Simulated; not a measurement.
The parent structure is TlInTe$_{2}$ (space group I4/mcm, No. 140; a = 8.403 Å, c = 7.133 Å).

Structures relaxed with PBEsol (PAW; 420 eV plane waves; no SOC).

Base:

Simulated powder pattern, Cu Kα1, λ = 1.54056 Å (kinematic, ideal powder, no thermal factors, no anomalous dispersion; the 8 strongest lines at most, above 2 %, up to 2θ = 90°):

```
2θ (°)  I/Imax (%)    hkl
------  ----------  -----
26.79           40  (211)
30.05           50  (220)
32.92          100  (202)
46.29           16  (411)
48.40           16  (420)
50.37           15  (402)
55.21           18  (422)
76.44           15  (622)
```

Now apply this change: Sb takes the place of In on all its sites, then cell and atoms are relaxed.

**Question.** Predict the new powder pattern.

**Answer.** 
Simulated powder pattern, Cu Kα1, λ = 1.54056 Å (kinematic, ideal powder, no thermal factors, no anomalous dispersion; the 8 strongest lines at most, above 2 %, up to 2θ = 90°):

```
2θ (°)  d (Å)  I/Imax (%)    hkl
------  -----  ----------  -----
26.95   3.305          25  (211)
30.77   2.904          47  (220)
32.10   2.786         100  (202)
44.07   2.053          11  (400)
47.14   1.926          13  (411)
55.56   1.653          21  (422)
58.05   1.587          16  (224)
77.66   1.228          10  (622)
```

The indices refer to each structure's own conventional cell; one index is shown for lines that coincide.

Whether these cells are dynamically stable was not tested. As relaxed here, TlSbTe2 is a hypothetical phase, not in the database extracts checked. The final runs are not spin-polarised.
